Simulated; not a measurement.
Functionals compared on the (101) surface of tetragonal CuAl2 in its 1x1 cell (cut with top plane Cu, bottom plane Cu), outermost plane spacing 0.35 Å in the ideal cut (one of several cuts of this face), with 1 Cu a cell over the bulk's ratio, in the program (plane waves, PAW). The structure was relaxed with PBE; the other rows are single points on it. Cutoff 420 eV (500 eV for r2SCAN).

Model: 16-atom slab, Al10Cu6, 9.5 Å thick at the start (thin: gaps and levels are the slab's own), 8x8x1 mesh, Fermi-Dirac 0.1 eV, dipole correction, all atoms relaxed; start symmetry kept, larger cells not searched; no spin, no spin-orbit, no U. These notes are the PBE run's.

| functional | work function of the top face (eV) | rough cost of the single point |
|---|---|---|
| PBE | 4.20 | – |
| LDA | 4.46 | very roughly 100 core-seconds |
| PBEsol | 4.26 | about 110 core-seconds (a rough figure) |
| RPBE | 4.08 | about 100 core-seconds (a rough figure) |
| r2SCAN | … | about 4 core-minutes (a rough figure) |

### Question
What belongs in the gaps?

### Answer

- r2SCAN, work function of the top face (eV): 4.23

The program is an electronic-structure code.
